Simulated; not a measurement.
A periodic model of liquid or glassy (it is in mid-quench) titania (Ti₂₄O₄₈): The frame is taken from the quench, at a set temperature of 1885 K (mean kinetic temperature of the ramp that ends there 2039 K), run with the CHGNet potential and a short-range wall. O atoms were pushed apart under 1.9 Å during the dynamics, to hinder bonds among them. The volume is set by the preparation, not predicted. It is a model cell: composition and starting density were chosen by hand, and all elements were melted together. The stretch lasted under a few ps.

```xyz
72
Lattice="9.8328 0.0000 0.0000 0.0000 9.8328 0.0000 0.0000 0.0000 9.8328" Properties=species:S:1:pos:R:3 pbc="T T T"
Ti     5.6196     7.4306     9.4023
Ti     2.7532     8.7333     4.5637
Ti     0.6632     9.5076     8.6759
Ti     1.1634     3.7987     9.2013
Ti     3.7770     2.1964     8.1504
Ti     6.1253     0.7147     9.6202
Ti     3.4889     5.4497     7.5092
Ti     0.0559     6.8202     0.5588
Ti     4.9493     3.2990     5.1223
Ti     9.3504     1.4767     1.6143
Ti     5.7299     0.2218     2.6339
Ti     8.2952     1.8414     7.5448
Ti     6.8220     2.9393     2.8877
Ti     1.8080     3.1443     6.0721
Ti     6.6055     9.1193     5.7036
Ti     7.1847     6.4697     1.7768
Ti     9.4813     0.5858     4.9440
Ti     2.8459     8.9308     0.8632
Ti     3.8756     8.9454     7.2860
Ti     2.6423     5.1516     3.5062
Ti     7.6754     5.3015     5.6279
Ti     4.6733     4.6668     0.6733
Ti     9.6747     4.2405     3.8230
Ti     7.7670     4.1401     9.2353
O      2.7317     4.6885     8.9544
O      8.7322     3.1325     2.5756
O      7.1125     1.2248     1.7566
O      9.5422     0.5441     7.2745
O      4.8073     0.7051     8.2715
O      4.4042     9.2865     5.5489
O      7.3026     0.5892     6.5453
O      4.8209     5.7626     8.9240
O      3.9401     8.1045     9.4258
O      7.1786     5.3265     3.2161
O      9.5511     0.5444     3.0568
O      3.1118     2.0753     5.6119
O      7.1766     4.2717     7.6566
O      5.5167     1.6569     3.8671
O      2.2481     8.9720     7.4069
O      6.0489     3.7173     1.3596
O      6.2010     8.3899     3.1966
O      1.8222     3.7944     4.2553
O      4.8275     0.1829     1.0370
O      2.0411     2.1253     7.9367
O      2.1003     0.1042     9.6049
O      1.6321     7.6008     1.2623
O      9.6626     7.6817     8.8682
O      6.0094     8.4018     7.6021
O      0.5848     5.1297     2.7149
O      7.1422     5.6976     0.2366
O      6.9146     2.3927     9.0182
O      9.4363     3.1491     8.4236
O      1.1615     9.5790     4.8659
O      7.1223     3.2990     4.9045
O      1.6732     4.7985     6.8019
O      3.1600     4.8329     1.7500
O      3.1908     9.2297     2.8247
O      9.4105     0.7357     9.6409
O      9.7662     5.0006     9.8220
O      0.1035     2.5188     5.6588
O      6.9327     8.9681     9.7515
O      5.2677     6.7997     1.3162
O      4.4655     4.8477     4.4301
O      2.5966     7.0439     4.7940
O      4.0520     7.0570     6.8388
O      8.1458     9.1050     4.5533
O      9.4286     5.3835     5.4874
O      9.0889     7.5346     1.9956
O      1.0405     2.6794     0.9614
O      6.8027     7.0246     5.7353
O      4.3771     3.8538     6.9583
O      4.1355     2.7979     0.2104
```

Method: PBE, scalar-relativistic without spin-orbit coupling (plane waves to 420 eV, PAW). Sampling: the zone centre alone; Fermi-Dirac width 0.1 eV; no spin polarisation.

### Question
What static pressure (without the ions' kinetic part) does the frame have on this sampling and cutoff?

### Answer
-0.72 GPa

### Question
Give the DFT forces beside those of the CHGNet potential, and the mean absolute difference of the components.

### Answer

```json
[
 {"atom": "Ti1", "Fx": "-0.72", "Fy": "1.14", "Fz": "-1.90", "Fx CHGNet": "-0.30", "Fy CHGNet": "0.82", "Fz CHGNet": "-1.42"},
 {"atom": "Ti2", "Fx": "1.68", "Fy": "1.12", "Fz": "-1.65", "Fx CHGNet": "1.77", "Fy CHGNet": "1.27", "Fz CHGNet": "-1.31"},
 {"atom": "Ti3", "Fx": "-2.74", "Fy": "-2.29", "Fz": "-2.09", "Fx CHGNet": "-2.52", "Fy CHGNet": "-2.13", "Fz CHGNet": "-2.21"},
 {"atom": "Ti4", "Fx": "-0.06", "Fy": "-2.34", "Fz": "2.64", "Fx CHGNet": "-0.32", "Fy CHGNet": "-2.83", "Fz CHGNet": "2.54"},
 {"atom": "Ti5", "Fx": "0.57", "Fy": "3.29", "Fz": "2.45", "Fx CHGNet": "1.05", "Fy CHGNet": "3.21", "Fz CHGNet": "2.15"},
 {"atom": "Ti6", "Fx": "0.40", "Fy": "-0.98", "Fz": "1.69", "Fx CHGNet": "0.33", "Fy CHGNet": "-0.54", "Fz CHGNet": "1.33"},
 {"atom": "Ti7", "Fx": "0.33", "Fy": "1.71", "Fz": "-2.23", "Fx CHGNet": "0.19", "Fy CHGNet": "0.81", "Fz CHGNet": "-1.88"},
 {"atom": "Ti8", "Fx": "2.14", "Fy": "1.15", "Fz": "1.46", "Fx CHGNet": "1.67", "Fy CHGNet": "0.77", "Fz CHGNet": "2.18"},
 {"atom": "Ti9", "Fx": "-0.79", "Fy": "-0.89", "Fz": "1.23", "Fx CHGNet": "-0.55", "Fy CHGNet": "-0.89", "Fz CHGNet": "0.69"},
 {"atom": "Ti10", "Fx": "1.07", "Fy": "1.36", "Fz": "-1.66", "Fx CHGNet": "0.85", "Fy CHGNet": "1.99", "Fz CHGNet": "-1.93"},
 {"atom": "Ti11", "Fx": "-0.52", "Fy": "-3.54", "Fz": "0.95", "Fx CHGNet": "-0.60", "Fy CHGNet": "-3.21", "Fz CHGNet": "1.25"},
 {"atom": "Ti12", "Fx": "2.02", "Fy": "0.19", "Fz": "0.69", "Fx CHGNet": "1.48", "Fy CHGNet": "0.52", "Fz CHGNet": "0.75"},
 {"atom": "Ti13", "Fx": "0.83", "Fy": "0.76", "Fz": "-0.33", "Fx CHGNet": "0.37", "Fy CHGNet": "0.57", "Fz CHGNet": "0.08"},
 {"atom": "Ti14", "Fx": "-2.21", "Fy": "-0.47", "Fz": "1.38", "Fx CHGNet": "-2.33", "Fy CHGNet": "-0.47", "Fz CHGNet": "1.15"},
 {"atom": "Ti15", "Fx": "-1.46", "Fy": "-6.14", "Fz": "-1.44", "Fx CHGNet": "-1.72", "Fy CHGNet": "-5.38", "Fz CHGNet": "-1.79"},
 {"atom": "Ti16", "Fx": "-0.23", "Fy": "3.16", "Fz": "6.41", "Fx CHGNet": "-0.13", "Fy CHGNet": "3.11", "Fz CHGNet": "5.97"},
 {"atom": "Ti17", "Fx": "-0.22", "Fy": "-1.79", "Fz": "-0.04", "Fx CHGNet": "-0.36", "Fy CHGNet": "-1.24", "Fz CHGNet": "0.06"},
 {"atom": "Ti18", "Fx": "2.72", "Fy": "-3.33", "Fz": "5.07", "Fx CHGNet": "2.72", "Fy CHGNet": "-3.43", "Fz CHGNet": "5.24"},
 {"atom": "Ti19", "Fx": "5.39", "Fy": "-2.76", "Fz": "0.67", "Fx CHGNet": "5.69", "Fy CHGNet": "-1.98", "Fz CHGNet": "0.44"},
 {"atom": "Ti20", "Fx": "0.95", "Fy": "2.79", "Fz": "-1.16", "Fx CHGNet": "1.22", "Fy CHGNet": "2.37", "Fz CHGNet": "-1.15"},
 {"atom": "Ti21", "Fx": "-2.42", "Fy": "2.85", "Fz": "0.21", "Fx CHGNet": "-2.25", "Fy CHGNet": "1.87", "Fz CHGNet": "0.13"},
 {"atom": "Ti22", "Fx": "-3.32", "Fy": "-0.43", "Fz": "-1.00", "Fx CHGNet": "-2.87", "Fy CHGNet": "-0.77", "Fz CHGNet": "-0.85"},
 {"atom": "Ti23", "Fx": "-0.49", "Fy": "-1.70", "Fz": "2.69", "Fx CHGNet": "-1.06", "Fy CHGNet": "-2.30", "Fz CHGNet": "3.33"},
 {"atom": "Ti24", "Fx": "1.77", "Fy": "-1.24", "Fz": "-0.85", "Fx CHGNet": "1.73", "Fy CHGNet": "-1.31", "Fz CHGNet": "-0.02"},
 {"atom": "O25", "Fx": "-0.53", "Fy": "0.01", "Fz": "2.26", "Fx CHGNet": "-0.37", "Fy CHGNet": "0.12", "Fz CHGNet": "1.74"},
 {"atom": "O26", "Fx": "-1.14", "Fy": "-0.82", "Fz": "-0.01", "Fx CHGNet": "-1.11", "Fy CHGNet": "-1.11", "Fz CHGNet": "0.05"},
 {"atom": "O27", "Fx": "0.65", "Fy": "0.93", "Fz": "0.36", "Fx CHGNet": "0.95", "Fy CHGNet": "0.88", "Fz CHGNet": "0.13"},
 {"atom": "O28", "Fx": "0.39", "Fy": "-0.01", "Fz": "-1.05", "Fx CHGNet": "0.68", "Fy CHGNet": "-0.51", "Fz CHGNet": "-1.01"},
 {"atom": "O29", "Fx": "-1.05", "Fy": "-0.02", "Fz": "-1.14", "Fx CHGNet": "-0.86", "Fy CHGNet": "-0.18", "Fz CHGNet": "-1.00"},
 {"atom": "O30", "Fx": "0.33", "Fy": "0.51", "Fz": "-0.71", "Fx CHGNet": "0.49", "Fy CHGNet": "0.47", "Fz CHGNet": "-0.85"},
 {"atom": "O31", "Fx": "0.05", "Fy": "3.92", "Fz": "1.43", "Fx CHGNet": "-0.02", "Fy CHGNet": "3.27", "Fz CHGNet": "1.19"},
 {"atom": "O32", "Fx": "1.12", "Fy": "-1.23", "Fz": "-0.01", "Fx CHGNet": "1.13", "Fy CHGNet": "-1.02", "Fz CHGNet": "-0.31"},
 {"atom": "O33", "Fx": "-0.05", "Fy": "0.37", "Fz": "-0.97", "Fx CHGNet": "0.02", "Fy CHGNet": "0.47", "Fz CHGNet": "-1.03"},
 {"atom": "O34", "Fx": "1.04", "Fy": "-0.34", "Fz": "-0.24", "Fx CHGNet": "0.93", "Fy CHGNet": "-0.15", "Fz CHGNet": "-0.09"},
 {"atom": "O35", "Fx": "0.66", "Fy": "1.27", "Fz": "-1.14", "Fx CHGNet": "0.68", "Fy CHGNet": "1.25", "Fz CHGNet": "-0.97"},
 {"atom": "O36", "Fx": "3.74", "Fy": "0.01", "Fz": "-0.74", "Fx CHGNet": "3.79", "Fy CHGNet": "-0.05", "Fz CHGNet": "-0.47"},
 {"atom": "O37", "Fx": "0.75", "Fy": "1.93", "Fz": "-2.33", "Fx CHGNet": "0.51", "Fy CHGNet": "2.34", "Fz CHGNet": "-3.12"},
 {"atom": "O38", "Fx": "0.03", "Fy": "1.95", "Fz": "-0.25", "Fx CHGNet": "0.15", "Fy CHGNet": "1.88", "Fz CHGNet": "-0.50"},
 {"atom": "O39", "Fx": "-4.33", "Fy": "0.50", "Fz": "-0.38", "Fx CHGNet": "-5.04", "Fy CHGNet": "0.41", "Fz CHGNet": "-0.17"},
 {"atom": "O40", "Fx": "1.51", "Fy": "-0.38", "Fz": "1.85", "Fx CHGNet": "1.70", "Fy CHGNet": "-0.06", "Fz CHGNet": "1.83"},
 {"atom": "O41", "Fx": "-0.60", "Fy": "2.57", "Fz": "-0.78", "Fx CHGNet": "-0.32", "Fy CHGNet": "2.13", "Fz CHGNet": "-0.72"},
 {"atom": "O42", "Fx": "-0.66", "Fy": "-0.22", "Fz": "-0.71", "Fx CHGNet": "-0.50", "Fy CHGNet": "-0.27", "Fz CHGNet": "-0.63"},
 {"atom": "O43", "Fx": "-0.30", "Fy": "0.57", "Fz": "0.04", "Fx CHGNet": "-0.57", "Fy CHGNet": "0.51", "Fz CHGNet": "0.10"},
 {"atom": "O44", "Fx": "-0.61", "Fy": "0.96", "Fz": "0.20", "Fx CHGNet": "-0.64", "Fy CHGNet": "0.82", "Fz CHGNet": "0.37"},
 {"atom": "O45", "Fx": "-0.32", "Fy": "3.18", "Fz": "-0.13", "Fx CHGNet": "-0.49", "Fy CHGNet": "3.50", "Fz CHGNet": "-0.52"},
 {"atom": "O46", "Fx": "0.72", "Fy": "0.08", "Fz": "-1.33", "Fx CHGNet": "1.00", "Fy CHGNet": "0.13", "Fz CHGNet": "-1.49"},
 {"atom": "O47", "Fx": "0.70", "Fy": "2.28", "Fz": "-0.49", "Fx CHGNet": "0.68", "Fy CHGNet": "2.33", "Fz CHGNet": "-0.83"},
 {"atom": "O48", "Fx": "-0.29", "Fy": "-0.34", "Fz": "-0.42", "Fx CHGNet": "-0.32", "Fy CHGNet": "-0.59", "Fz CHGNet": "-0.24"},
 {"atom": "O49", "Fx": "1.96", "Fy": "3.03", "Fz": "-1.81", "Fx CHGNet": "2.41", "Fy CHGNet": "3.56", "Fz CHGNet": "-2.39"},
 {"atom": "O50", "Fx": "1.33", "Fy": "0.06", "Fz": "-2.29", "Fx CHGNet": "1.17", "Fy CHGNet": "-0.34", "Fz CHGNet": "-2.52"},
 {"atom": "O51", "Fx": "1.35", "Fy": "-1.80", "Fz": "-0.13", "Fx CHGNet": "1.33", "Fy CHGNet": "-1.79", "Fz CHGNet": "-0.02"},
 {"atom": "O52", "Fx": "-2.40", "Fy": "-0.88", "Fz": "-1.26", "Fx CHGNet": "-2.08", "Fy CHGNet": "-0.61", "Fz CHGNet": "-1.30"},
 {"atom": "O53", "Fx": "-0.45", "Fy": "0.20", "Fz": "0.90", "Fx CHGNet": "-0.06", "Fy CHGNet": "-0.02", "Fz CHGNet": "1.15"},
 {"atom": "O54", "Fx": "-1.61", "Fy": "1.56", "Fz": "0.00", "Fx CHGNet": "-1.67", "Fy CHGNet": "1.64", "Fz CHGNet": "-0.06"},
 {"atom": "O55", "Fx": "1.56", "Fy": "-0.03", "Fz": "0.35", "Fx CHGNet": "1.86", "Fy CHGNet": "0.36", "Fz CHGNet": "0.72"},
 {"atom": "O56", "Fx": "0.55", "Fy": "0.51", "Fz": "2.26", "Fx CHGNet": "0.48", "Fy CHGNet": "0.73", "Fz CHGNet": "2.36"},
 {"atom": "O57", "Fx": "-0.15", "Fy": "-0.14", "Fz": "0.34", "Fx CHGNet": "0.17", "Fy CHGNet": "-0.07", "Fz CHGNet": "0.04"},
 {"atom": "O58", "Fx": "-1.22", "Fy": "0.16", "Fz": "1.97", "Fx CHGNet": "-1.21", "Fy CHGNet": "0.19", "Fz CHGNet": "1.98"},
 {"atom": "O59", "Fx": "-1.24", "Fy": "0.88", "Fz": "0.35", "Fx CHGNet": "-1.25", "Fy CHGNet": "0.90", "Fz CHGNet": "0.21"},
 {"atom": "O60", "Fx": "-1.67", "Fy": "-1.03", "Fz": "-0.95", "Fx CHGNet": "-1.77", "Fy CHGNet": "-1.01", "Fz CHGNet": "-1.07"},
 {"atom": "O61", "Fx": "-0.34", "Fy": "0.11", "Fz": "0.40", "Fx CHGNet": "-0.19", "Fy CHGNet": "-0.42", "Fz CHGNet": "0.21"},
 {"atom": "O62", "Fx": "1.58", "Fy": "-0.68", "Fz": "0.69", "Fx CHGNet": "1.39", "Fy CHGNet": "-0.66", "Fz CHGNet": "1.02"},
 {"atom": "O63", "Fx": "-0.70", "Fy": "-1.80", "Fz": "-0.62", "Fx CHGNet": "-0.86", "Fy CHGNet": "-1.43", "Fz CHGNet": "-0.77"},
 {"atom": "O64", "Fx": "-0.59", "Fy": "-2.79", "Fz": "-2.32", "Fx CHGNet": "-0.60", "Fy CHGNet": "-2.75", "Fz CHGNet": "-2.06"},
 {"atom": "O65", "Fx": "-1.31", "Fy": "-1.20", "Fz": "1.19", "Fx CHGNet": "-1.27", "Fy CHGNet": "-1.06", "Fz CHGNet": "1.11"},
 {"atom": "O66", "Fx": "0.09", "Fy": "1.49", "Fz": "2.38", "Fx CHGNet": "-0.21", "Fy CHGNet": "1.24", "Fz CHGNet": "2.42"},
 {"atom": "O67", "Fx": "-1.78", "Fy": "-0.58", "Fz": "-1.67", "Fx CHGNet": "-1.84", "Fy CHGNet": "-0.20", "Fz CHGNet": "-1.33"},
 {"atom": "O68", "Fx": "-3.58", "Fy": "-2.02", "Fz": "-1.49", "Fx CHGNet": "-3.70", "Fy CHGNet": "-1.87", "Fz CHGNet": "-1.45"},
 {"atom": "O69", "Fx": "-1.12", "Fy": "-0.33", "Fz": "-0.58", "Fx CHGNet": "-1.09", "Fy CHGNet": "-0.33", "Fz CHGNet": "-0.66"},
 {"atom": "O70", "Fx": "2.10", "Fy": "-2.60", "Fz": "-0.20", "Fx CHGNet": "2.02", "Fy CHGNet": "-2.28", "Fz CHGNet": "-0.01"},
 {"atom": "O71", "Fx": "1.01", "Fy": "-1.55", "Fz": "-0.56", "Fx CHGNet": "0.65", "Fy CHGNet": "-1.32", "Fz CHGNet": "-0.29"},
 {"atom": "O72", "Fx": "0.08", "Fy": "0.13", "Fz": "-3.42", "Fx CHGNet": "-0.25", "Fy CHGNet": "0.17", "Fz CHGNet": "-3.47"}
]
```
(forces in eV/Å)
Mean absolute difference 0.229 eV/Å against an r.m.s. DFT component of 1.69 eV/Å.
